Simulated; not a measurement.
A computed series for TaN: response to strain

The parent structure is TaN in the rock salt structure (space group Fm-3m, No. 225; a = 4.417 Å). Axes: x, y, z lie along the cube axes.

Strains are applied to the cell and any free atomic positions relax; under biaxial strain the out-of-plane vector relaxes too.

All numbers come from PBE, PAW, 420 eV (no spin-orbit coupling).

Candidates:
(a) strain tensor (xx, yy, zz, yz, xz, xy) = (+0.18, +2.80, −1.19, +0.09, +0.03, −0.38) %
(b) biaxial strain −0.66 %, plane normal [001], relaxed out of plane
(c) isotropic strain −1.62 %
(d) biaxial strain +1.21 %, plane normal [110], relaxed out of plane
(e) uniaxial strain ε_xx = −2.36 %

Notes on the quantities. energy relative to the base: free energy F.

Question: Order them by energy relative to the base, highest first.

Answer: (c) isotropic strain −1.62 % (+28 meV/atom), (a) strain tensor (xx, yy, zz, yz, xz, xy) = (+0.18, +2.80, −1.19, +0.09, +0.03, −0.38) % (+17 meV/atom), (e) uniaxial strain ε_xx = −2.36 % (+15 meV/atom), (d) biaxial strain +1.21 %, plane normal [110], relaxed out of plane (+4.6 meV/atom), (b) biaxial strain −0.66 %, plane normal [001], relaxed out of plane (+2.4 meV/atom)

A biaxial case was relaxed in a doubled cell and then solved in the primitive one. Without a gap, meshes like the base's 18×18×18 leave anisotropic stresses uncertain by several tenths of a GPa, and small strain energies with them. Stability against distortions was not tested. The final runs are not spin-polarised. This is not the structure that TaN has at room temperature and ambient pressure.
